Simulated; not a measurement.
This input is the reference run, CdTe in the zinc blende structure (space group F-43m, No. 216), at PBE, scalar-relativistic without spin-orbit coupling:

Input:
```yaml
crystal:
  lattice:
    - [0, 3.3090249749, 3.3090249749]
    - [3.3090249749, 0, 3.3090249749]
    - [3.3090249749, 3.3090249749, 0]
  atoms:
    - { symbol: Te, position: [0.75, 0.75, 0.75] }
    - { symbol: Cd, position: [0, 0, 0] }
basis: { ecutwfc: 420, ecutrho_ratio: 4, xc_grid: 2, fft_grid_basis: typed }
kpoints: { mp_grid: { grid: [20, 20, 20] } }
hamiltonian:
  xc: pbe
  dispersion: none
  pseudopotentials: { kind: paw }
scf: { occupations: { method: fermi_dirac, width: 0.0259 }, convergence: { dr2_threshold: 0.0000000002 } }
output: { forces: true, stress: true }
checkpoint: { write: state.ck, write_every: 1000 }
```

Task: Write the input for this change: hole doping at 2.0×10^21 cm⁻³ (0.145 per cell), with a uniform compensating background and a 300 K Fermi–Dirac width, relaxing the atoms at fixed cell (to 0.005 eV/Å, in at most 30 steps).

Result: 
Input:
```yaml
crystal:
  lattice:
    - [0, 3.3090249749, 3.3090249749]
    - [3.3090249749, 0, 3.3090249749]
    - [3.3090249749, 3.3090249749, 0]
  atoms:
    - { symbol: Te, position: [0.75, 0.75, 0.75] }
    - { symbol: Cd, position: [0, 0, 0] }
basis: { ecutwfc: 420, ecutrho_ratio: 4, xc_grid: 2, fft_grid_basis: typed }
kpoints: { mp_grid: { grid: [20, 20, 20] } }
hamiltonian:
  xc: pbe
  dispersion: none
  pseudopotentials: { kind: paw }
total_charge: 0.144931
scf: { occupations: { method: fermi_dirac, width: 0.0259 }, convergence: { dr2_threshold: 0.0000000002 } }
relax: { f_tol: 0.005, max_steps: 30 }
output: { forces: true, stress: true }
checkpoint: { write: state.ck, write_every: 1000 }
```
This is the input that was run; other choices of cell and start are equally valid.

Charged cell with a jellium background: band edges are those of the host's band count, and energies are not comparable with the neutral cell. No symmetry-breaking start was tried, so stability is untested.
